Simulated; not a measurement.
System: cubic perovskite RbZnF₃. Method: PBEsol-D3(BJ) (PAW).

Run with plane-wave cutoff 520 eV, 8×8×8 k mesh, Fermi–Dirac smearing 0.01 eV, scalar-relativistic PAW data made under PBE.

Response to compression and expansion:

```csv
V (Å³/atom),P (GPa),direct gap at Γ (eV),smallest gap on the k mesh (eV)
12.718,6.02,5.870,3.989
12.988,3.78,5.690,3.921
13.259,1.78,5.518,3.855
13.530,0.00,5.352,3.793
13.800,-1.59,5.194,3.734
14.071,-3.00,5.042,3.676
14.341,-4.25,4.895,3.620
```

The fundamental gap (3.79 eV at the equilibrium volume, with added k points) lies elsewhere than Γ–Γ.

Spin–orbit coupling is not included.
